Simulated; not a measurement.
The band gap in a series of structures.

Cell A: BaH2 (Pnma), 12 atoms in the cell, k-point mesh 8×6×4 on the run's own vectors.
```yaml
crystal:
  lattice:
    - [0.00000, -4.15225, 0.00000]
    - [-6.80478, 0.00000, 0.00000]
    - [0.00000, 0.00000, -7.85666]
  atoms:
    - { symbol: Ba, position: [0.75000, 0.23912, 0.61329] }
    - { symbol: Ba, position: [0.25000, 0.76088, 0.38671] }
    - { symbol: Ba, position: [0.25000, 0.26088, 0.11329] }
    - { symbol: Ba, position: [0.75000, 0.73912, 0.88671] }
    - { symbol: H, position: [0.75000, 0.47168, 0.31953] }
    - { symbol: H, position: [0.25000, 0.52832, 0.68047] }
    - { symbol: H, position: [0.25000, 0.02832, 0.81953] }
    - { symbol: H, position: [0.75000, 0.97168, 0.18047] }
    - { symbol: H, position: [0.25000, 0.64563, 0.07091] }
    - { symbol: H, position: [0.75000, 0.35437, 0.92909] }
    - { symbol: H, position: [0.75000, 0.85437, 0.57091] }
    - { symbol: H, position: [0.25000, 0.14563, 0.42909] }
```

Cell B: BaH2 (P6₃/mmc), 6 atoms in the cell; this is a structure built by hand that this text hasn't matched to a measured one, k-point mesh 12×12×6 on the run's own vectors.
```xyz
6
Lattice="4.4384 0.0000 0.0000 -2.2192 3.8437 0.0000 0.0000 0.0000 5.9917" Properties=species:S:1:pos:R:3 pbc="T T T"
Ba     0.0000     2.5625     1.4979
Ba     2.2192     1.2812     4.4938
H      2.2192     1.2812     1.4979
H      0.0000     2.5625     4.4938
H      0.0000     0.0000     0.0000
H      0.0000     0.0000     2.9959
```

Plane-wave PAW calculations with the program, its default PAW set, cutoff 420 eV, 500 eV for r2SCAN. The structures are at rest with r2SCAN; other levels are single points on them. HSE06 runs on coarser k-point meshes, its gaps mended by the r2SCAN difference between the two meshes. Neutral cells; Fermi-Dirac smearing of at most 0.05 eV in the solids, energies taken to zero width. The lattices are those relaxed with r2SCAN, so at other levels the solids can be strained, which adds to the spread. The structures are the rest points that the relaxations reached, not proven lowest. The runs are scalar-relativistic, without spin-orbit coupling. A dispersion term ran beside these levels; it doesn't touch the electrons. Gaps are highest filled to lowest empty Kohn-Sham level on the run's k-point mesh, states of defects and surfaces included; edges off the mesh make the true gap smaller, and under 0.08 eV counts as none.

### Question
Give the band gap (eV) at the level HSE06, cell by cell.

### Answer
| system | HSE06 |
|---|---|
| A | 3.88 |
| B | 2.67 |

With HSE06 the value of A exceeds that of B by 1.21 eV.

### Question
And at the other levels?

### Answer
```
system           r2SCAN
------  ---------------
A       3.34 (indirect)
B       2.29 (indirect)
```

With r2SCAN the value of A exceeds that of B by 1.05 eV.
